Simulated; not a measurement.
zinc blende ZnS, (110) cell, on its own PBE lattice.

```
CELL_PARAMETERS angstrom
      3.84930     0.00000     0.00000
      0.00000     5.44334     0.00000
      0.00000     0.00000     3.84930
ATOMIC_POSITIONS crystal
  Zn 0.00000 0.00000 0.00000
  S  0.50000 0.25000 0.00000
  Zn 0.50000 0.50000 0.50000
  S  0.00000 0.75000 0.50000
```

Methods: PBE (plane waves to 420 eV, PAW); r2SCAN (plane waves to 500 eV, PAW); PBE with spin-orbit coupling (plane waves to 420 eV, PAW); HSE06 (plane waves to 420 eV, PAW); HSE06 with spin-orbit coupling (plane waves to 420 eV, PAW). Geometries and values that name no level are of the first. Values not marked SOC have no spin–orbit coupling; PBE gaps are too small against experiment. Its k-point mesh 8×6×8, Fermi–Dirac width 0.01 eV. HSE06 ran on meshes of its own (5×4×5, 5×3×5); its edges and gaps are taken over the mesh and over extra points off it, mostly where PBE has its edges.

All levels ran on one geometry.

| level | mesh | gap (eV) | valence edge over the mean potential (eV) | conduction edge (eV) |
|---|---|---|---|---|
| PBE | 8×6×8 | 2.01 | 2.19 | 4.21 |
| r2SCAN | 8×6×8 | 2.56 | 1.91 | 4.48 |
| HSE06 | 5×4×5 | 3.23 | 1.46 | 4.69 |
| PBE+SOC | 8×6×8 | 1.99 | 2.21 | 4.21 |
| HSE06+SOC | 5×3×5 | 3.20 | 1.49 | 4.69 |

How far does the split-off band lie under the valence top at Γ?

0.06 eV (PBE+SOC), 0.08 eV (HSE06+SOC).
